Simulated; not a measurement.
## Formation energies alloys and ordered compounds: r2SCAN from PBE

Each is the energy of the compound less that of its elements in their usual solids (graphite, black P, α-B, solid Br, I and Hg) or diatomic gases, per atom. Values in eV/atom. Rows that turn metallic or change their spin order or moment between the two levels are left out.

Plane-wave PAW calculations with the program, its default PAW set, cutoff 420 eV, 500 eV for r2SCAN. The structures are at rest with PBE; other levels are single points on them. Neutral cells; Fermi-Dirac smearing of at most 0.10 eV in the solids, energies taken to zero width. The lattices are those relaxed with PBE, so at other levels the solids can be strained, which adds to the spread. A dispersion term (D3(BJ), or D4 for r2SCAN) was computed beside these levels and is taken off wherever the name lacks it. No zero-point or thermal terms. Spin-orbit coupling is left out. † marks rows with a model cell or a structure that isn't matched here to a measured phase.
- A relaxation starts from a structure prepared with the learned potential CHGNet (row 2).
- A relaxation runs on a coarser mesh than the energies (row 2).

```csv
system,spin state with PBE,PBE,r2SCAN
1. TiAl3 (I4/mmm),solids without spin,-0.40,-0.44
2. Zn4Cu (P2₁/m) †,solids without spin,-0.05,-0.07
3. ScAl3 (Cu3Au type),solids without spin,-0.45,-0.49
4. ZnAu (CsCl type),solids without spin,-0.21,-0.22
5. TiAl (P4/mmm),solids without spin,-0.41,-0.46
6. MoPt (P4/mmm) †,solids without spin,-0.27,…
7. CsAg (Fd-3m) †,solids without spin,0.16,0.17
8. CuAu (P4/mmm),solids without spin,-0.05,-0.06
```

Problem. Fit a straight line of the r2SCAN value against the PBE value to the complete rows and predict the withheld entry.

Solution. With x = the PBE value and y = the r2SCAN value, the seven complete rows give Σx = -1.41, Σy = -1.57, Σx² = 0.6053, Σxy = 0.6650. The slope is b = (nΣxy − ΣxΣy)/(nΣx² − (Σx)²) = 1.086 and the intercept a = (Σy − bΣx)/n = -0.006 eV/atom. The fitted rows themselves scatter about the line by 0.01 eV/atom (root mean square; median size 0.00), most for row 4 (0.01). For row 6, x = -0.27 gives y = -0.006 + (1.086) × (-0.27) = -0.30 eV/atom. The run itself gives -0.28 eV/atom, so the line misses by 0.02 eV/atom.
